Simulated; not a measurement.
A constructed model of the (110) surface of bcc W, a pseudomorphic layer of Cu in the host's stacking (bottom of the slab: a bare face, its two planes held)

Calculation: PBE (plane waves to 420 eV, PAW).

Slab: 7 atoms, 13.9 Å thick at the start with caps and adatoms (thin: gaps and levels are the slab's own); k 14x14x1, smearing 0.1 eV, dipole-corrected; 2 atoms held, the rest relaxed; symmetry of the start imposed; no spin, no spin-orbit, no U. It is one candidate, not shown to be the stable structure of the face.

work function of the top face: 4.35 eV
energy released by relaxation: 0.52 eV (depends on the guessed starting height of the Cu layer, which moved 0.62 Å inwards; not a property of the surface)
cost: around 4 core-minutes (rough)
